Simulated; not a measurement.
## How the band gap of HfSiO4 (I4₁/amd, No. 141, 12 atoms in the cell; start COD 9000852) moves with the method

No measured value is used here.

```json
[
 {"level (code)": "LDA", "value (eV)": "5.41", "cell (Å³/atom)": "10.50"},
 {"level (code)": "PBE", "value (eV)": "(withheld)", "cell (Å³/atom)": "10.73"},
 {"level (code)": "PBEsol", "value (eV)": "5.35", "cell (Å³/atom)": "10.73"},
 {"level (code)": "r²SCAN", "value (eV)": "6.02", "cell (Å³/atom)": "10.73"},
 {"level (code)": "r²SCAN+rVV10", "value (eV)": "6.02", "cell (Å³/atom)": "10.72"},
 {"level (code)": "HSE06", "value (eV)": "7.27", "cell (Å³/atom)": "10.73"},
 {"level (code)": "PBE0", "value (eV)": "8.04", "cell (Å³/atom)": "10.73"},
 {"level (code)": "r²SCAN0", "value (eV)": "(withheld)", "cell (Å³/atom)": "10.73"}
]
```

Task: Complete the blanks.

Result: 
- PBE, value (eV): 5.45
- r²SCAN0, value (eV): 8.45

Computed values are for a static lattice. Levels without +SOC have no spin–orbit coupling; where heavier elements are present it shifts gaps, mostly down, and can invert bands.  Values are at the measured cell; LDA at the level's own equilibrium cell; r²SCAN+rVV10 at the level's own equilibrium cell. Cutoffs and k meshes differ between the levels. The program's density-functional and Hartree–Fock values are scalar-relativistic unless marked +SOC, with PAW data made under PBE.
